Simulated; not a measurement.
Unnamed-code run on Si (Fd-3m, 2 atoms in the cell): self-consistent single point.

Level of theory: PBE0, default PAW files made with PBE (plane waves; the unnamed code).

```
Si
1.0
    0.00000     2.70144     2.70144
    2.70144     0.00000     2.70144
    2.70144     2.70144     0.00000
Si
2
Direct
  0.25000   0.25000   0.25000
  0.00000   0.00000   0.00000
```

Reference input (self-consistent single point, DFT, PBE0, plane waves, default PAW files made with PBE): basis.ecutwfc = 420 eV; kpoints.mp_grid.grid = 6 6 6; hamiltonian.xc = pbe0; hamiltonian.pseudopotentials = {kind: paw} (the program's default PAW files); scf.occupations.method = fixed. This run's input differs from it in these lines:

Unnamed-code input:
```diff
@@ -9,3 +9,3 @@
 basis:
-  ecutwfc: 420.0
+  ecutwfc: 295.0
 kpoints:
```

The program printed (abridged):

```
   [... inner SCF lines left out ...]
SCF 1 stopped early in 2 iterations: F = -1271.531192 eV  dr2 = 2.56e-5
Functional: x = 0.75 pbe(κ = 0.804, μ = 0.2195149727645171) + 0.25 exact, c = pbe(β = 0.06672455060314922)
Exchange kernel: α = 0.2500, full range, Wigner–Seitz truncation, v(0) = 14457.4156 eV·Å³, q-mesh 6×6×6, nearest image of the exchange supercell L = 22.92 Å, …
SCF 2 stopped early in 6 iterations: F = -1272.861828 eV  dr2 = 1.04e-6
hybrid outer 1: dexx = +5.362e-3 eV, tail = 6.00e-6 eV
Exchange kernel: α = 0.2500, full range, Wigner–Seitz truncation, v(0) = 14457.4156 eV·Å³, q-mesh 6×6×6, nearest image of the exchange supercell L = 22.92 Å, …
SCF 3 converged in 3 iterations: F = -1272.861786 eV  dr2 = 1.04e-8
hybrid outer 2: dexx = +2.253e-7 eV, tail = 2.55e-8 eV, Δε = 7.63e-4 eV (about 5.35e-5 eV left of the loop's levels)
hybrid SCF converged: 2 outer / 9 inner (+2 warm-up), last move |dexx| = 2.25e-7 eV, tail = 2.55e-8 eV
Stability not checked (fock_operator)
Free energy (F): -1272.861786 eV
Frozen-core exchange: fock
Internal energy: -1272.861786 eV  (E = F + TS)
E sigma→0 (E₀):  -1272.861786 eV
Fermi energy:    5.739548 eV
--- Forces (eV/Å), atoms counted from 1 ---
  atom   1  Si     0.00000000    -0.00000000     0.00000000
  atom   2  Si    -0.00000000     0.00000000     0.00000000
--- Stress (GPa, compression-positive) ---
        2.061280      -0.000000      -0.000000
       -0.000000       2.061280      -0.000000
       -0.000000      -0.000000       2.061280
  P = ⅓ Tr σ = 2.0613 GPa (20.613 kbar)
  The stress holds the Pulay correction. Without it, at fixed plane waves, as pw.x and ABINIT print it: P = 1.1916 GPa
```

The run converged, with 11 iterations in all over 3 SCF loops. Against the reference run the free energy goes up by 22.3 meV/atom, the pressure moves little (1.99 to 2.06 GPa) and the gap on the mesh hardly changes (1.905 to 1.897 eV).

The starting cell comes from a database of computed structures (which also holds hypothetical and non-ambient phases and stackings), without a prior relaxation at this level. Its lattice was rescaled by a random factor within 2.5 % of one. The unnamed code's pressure includes its estimate of the finite-basis (Pulay) stress. Without the estimate this run gives 1.19 GPa. The cutoff lies below the one recommended for these files.
